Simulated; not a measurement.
**1T (CdI2-type) PtTe2**

All values below come from r²SCAN (plane waves, PAW).

Run with plane-wave cutoff 500 eV, 12×12×8 k mesh (along the axes of the cell as run), Fermi–Dirac smearing 0.05 eV, scalar-relativistic PAW data made under PBE.

Cell: relaxed at this level.

volume per atom: 25.98 Å³/atom
equilibrium lattice constant a: 4.048 Å
lattice parameter c: 5.493 Å

Measured, for comparison: lattice constant a 4.026 Å, lattice parameter c 5.221 Å (temperature not stated, not corrected to a static lattice; as tabulated in Pelayo et al. (2023), arXiv:2312.15371). Computed (rounded) less measured: lattice constant a +0.5 %, lattice parameter c +5.2 %.

Note: the cell comes from a level without a dispersion term, which matters for the spacing of layers, chains or molecules.

Spin–orbit coupling is not included.

The computed numbers hold no vibrational or temperature effects.
